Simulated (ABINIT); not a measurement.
**Short convergence ladders for a (001) slab of Lu (cut from a parent of space group no. 194; 2 atoms in the cell)**

```
CELL_PARAMETERS angstrom
      3.48250     0.00000     0.00000
     -1.74125     3.01593     0.00000
      0.00000     0.00000    16.76120
ATOMIC_POSITIONS crystal
  Lu 0.66667 0.33333 0.58237
  Lu 0.33333 0.66667 0.41763
```

Base method: PBE, PAW (JTH v2.0 PBE PAW) (plane waves; ABINIT).

Base settings: pseudos = [Lu.GGA_PBE-JTH.xml]; ecut = 24 Ha; pawecutdg = 48 Ha; pawxcdev = 0; occopt = 7; tsmear = 0.1 eV; ngkpt = 5 5 1; nshiftk = 1; shiftk = 0 0 0; potentials = JTH v2.0 PBE PAW.

The count of work is k-points × plane waves × bands × iterations; it is no time. Core times come from one kind of shared machine, to one figure; runs under 30 s give none.

**The vacuum**

The mesh stays at the base's, so the ladder's end is converged at best in this setting alone.

Only quantities that move along the ladder and can be compared are tabulated.

```tsv
vacuum between outermost atoms (Å)	free energy less the last step's (meV/atom)	largest difference of a force vector from the last step's (eV/Å)	count of work / last	core time / last (rough)
3.0	-637.08	0.663	0.11	0.1
4.0	-373.43	0.834	0.10	0.1
5.0	-200.59	0.534	0.12	0.1
7.0	-42.33	0.158	0.18	0.2
10.0	-2.90	0.006	0.27	0.2
14.0	-0.19	0.000	0.42	0.4
30.0	0.00	0.000	1.0	1
```

Smallest vacuum between outermost atoms (Å) that holds the forces within 0.005 eV/Å of the last step, with all finer ones: 14.0, at 0.42 of the last step's count of work and about 0.4 of the last step's time; the step before is off by 0.006 eV/Å.

Smallest vacuum between outermost atoms (Å) that holds the free energy within 1 meV/atom of the last step, with all finer ones: 14.0, at 0.42 of the last step's count of work and about 0.4 of the last step's time; the step before is off by 2.9 meV/atom.

**The k-point mesh**

Only quantities that move along the ladder and can be compared are tabulated.

| ngkpt | free energy less the last step's (meV/atom) | largest difference of a force vector from the last step's (eV/Å) | count of work / last | core time / last (rough) |
|---|---|---|---|---|
| 2 2 1 | -493.38 | 0.331 | 0.090 | 0.2 |
| 4 4 1 | 43.38 | 0.158 | 0.37 | 0.4 |
| 5 5 1 | -15.43 | 0.030 | 0.50 | 0.6 |
| 7 7 1 | 5.43 | 0.038 | 0.69 | 0.6 |
| 9 9 1 | 0.00 | 0.000 | 1.0 | 1 |

Coarsest ngkpt that holds the free energy within 5 meV/atom: not settled: the last two steps still differ by 5.4 meV/atom, over half the tolerance, so the ladder does not show it.

Coarsest ngkpt that holds the forces within 0.02 eV/Å: not settled: the last two steps still differ by 0.038 eV/Å, over half the tolerance, so the ladder does not show it.

**The plane-wave cutoff**

Moved along: pawecutdg.

The mesh stays at the base's, so the ladder's end is converged at best in this setting alone.

Only quantities that move along the ladder and can be compared are tabulated.

| ecut | free energy less the last step's (meV/atom) | largest difference of a force vector from the last step's (eV/Å) | count of work / last | core time / last (rough) |
|---|---|---|---|---|
| 12 Ha | 1337.00 | 0.058 | 0.097 | 0.2 |
| 14 Ha | 215.79 | 0.015 | 0.13 | 0.3 |
| 16 Ha | 58.46 | 0.003 | 0.25 | 0.4 |
| 20 Ha | 39.35 | 0.011 | 0.24 | 0.4 |
| 24 Ha | 10.65 | 0.002 | 0.38 | 0.5 |
| 28 Ha | 5.77 | 0.000 | 0.51 | 0.6 |
| 47 Ha | 0.00 | 0.000 | 1.0 | 1 |

Coarsest ecut that holds the free energy within 5 meV/atom: not settled: the last two steps still differ by 5.8 meV/atom, over half the tolerance, so the ladder does not show it.

Coarsest ecut that holds the forces within 0.01 eV/Å of the last step, with all finer ones: 24 Ha, at 0.38 of the last step's count of work; the step before is off by 0.011 eV/Å.

On the base run: the starting cell has typed, rounded lattice constants, without a prior relaxation at this level. The slab is cut from that crystal, and its faces are unrelaxed. Its lattice was rescaled by up to half a per cent. Without a gap this mesh is coarse (it stands for a supercell whose shortest in-plane vector is 17 Å).
